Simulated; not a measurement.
A structure of TiSe2 on GaS (TiSe2 octahedral (1T); facing Se atop S, which symmetry holds and which is mostly a maximum against sliding; layers strained to one cell) off equilibrium:

```
CELL_PARAMETERS angstrom
      3.59134     0.00000     0.00000
     -1.79567     3.11019     0.00000
      0.00000     0.00000    28.84000
ATOMIC_POSITIONS crystal
  S  0.66667 0.33333 0.31207
  Ga 0.33333 0.66667 0.34986
  Ga 0.33333 0.66667 0.43516
  S  0.66667 0.33333 0.47295
  Se 0.66667 0.33333 0.58044
  Ti 0.00000 0.00000 0.63419
  Se 0.33333 0.66667 0.68793
```

These are PBE+D3(BJ) (plane waves to 420 eV, PAW) values and carry that method's errors. Spin–orbit coupling is left out; the runs are not spin-polarised. Its k-point mesh 15×15×1, Fermi–Dirac width 0.05 eV. A dipole correction is on.

**Question.** What forces act on the atoms (eV/Å, in the order given)?

**Answer.** 
| atom | Fx | Fy | Fz |
|---|---|---|---|
| S1 | 0.000 | 0.000 | -0.015 |
| Ga2 | 0.000 | 0.000 | 0.079 |
| Ga3 | 0.000 | 0.000 | -0.151 |
| S4 | 0.000 | 0.000 | -0.319 |
| Se5 | 0.000 | 0.000 | 0.802 |
| Ti6 | 0.000 | 0.000 | -0.111 |
| Se7 | 0.000 | 0.000 | -0.283 |
